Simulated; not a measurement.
```xyz
28
Lattice="4.4971 0.0008 -0.1862 0.0010 4.4992 0.0626 -3.3985 1.8784 26.6140" Properties=species:S:1:pos:R:3 pbc="T T T"
Mg     1.9347     4.8725     2.0741
Mg    -0.3130     2.6215     2.1351
Mg     2.1968     4.7786     8.4470
Mg    -0.0527     2.5279     8.5081
Mg    -0.1840     2.5750     5.3297
Mg     2.0645     4.8242     5.2687
Mg     2.4669     4.6875    14.8190
Mg     0.2150     2.4394    14.8806
Mg     0.0802     2.4827    11.6857
Mg     2.3289     4.7319    11.6248
Si    -0.2490     4.8483     3.7640
Si     1.8691     2.6481     0.3190
Si     0.0144     4.7554    10.1302
Si     2.1301     2.5513     6.8247
Si     0.2937     4.6686    16.6349
Si     2.3966     2.4595    13.1904
Mo    -1.8413     2.3819    19.4032
Mo     0.4089     4.6311    19.3814
Mo    -1.9018     4.6521    17.9947
Mo     0.3480     2.4014    17.8711
Mo    -1.7106     2.3393    22.5541
Mo     0.5374     4.5895    22.4931
Mo    -1.7731     4.6092    21.0743
Mo     0.4751     2.3606    20.9506
Mo    -1.5811     2.2950    25.6335
Mo     0.6674     4.5460    25.5727
Mo    -1.6427     4.5662    24.1856
Mo     0.6081     2.3163    24.1011
```

The first 16 atoms are the substrate (Mg2Si), the rest the film (Mo).

Level of theory: PBE (plane waves to 420 eV, PAW). No spin–orbit coupling; the runs are not spin-polarised; PBE gaps are too small against experiment. Its k-point mesh 7×7×1, Fermi–Dirac width 0.05 eV.

Describe the bonding at the interfaces and give the barriers.

A periodic stack without vacuum, bcc Mo (0 0 1) on antifluorite Mg2Si (0 0 1) (film strained to the substrate, started from cuts of the bulks and a machine-learned relaxation; slabs Mg10Si6 and Mo12, which can lie off the formulas): substrate slab Mg10Si6, film Mo12, surface cells [[1, 0], [1, 1]] and [[-1, 1], [-1, -1]], film strained by +0.7 and +0.7 %, outermost planes Si/Si and Mo/Mo as cut, which need not be the usual terminations and can put a slab off its formula.
```
Item                                                                                       Result
--------------------------------------------------------------------------------  ---------------
interface area                                                                            20.3 Å²
period                                                                                    26.42 Å
heights between the nearest atoms of the two slabs at the two interfaces          1.27 and 1.27 Å
Mo–Si contacts across the interfaces within 1.22 times the sum of covalent radii  10, mean 2.62 Å
Mg–Mo contacts across the interfaces within 1.22 times the sum of covalent radii   4, mean 2.99 Å
hole barrier (PBE)                                                                        0.08 eV
electron barrier (PBE)                                                                    0.14 eV
```
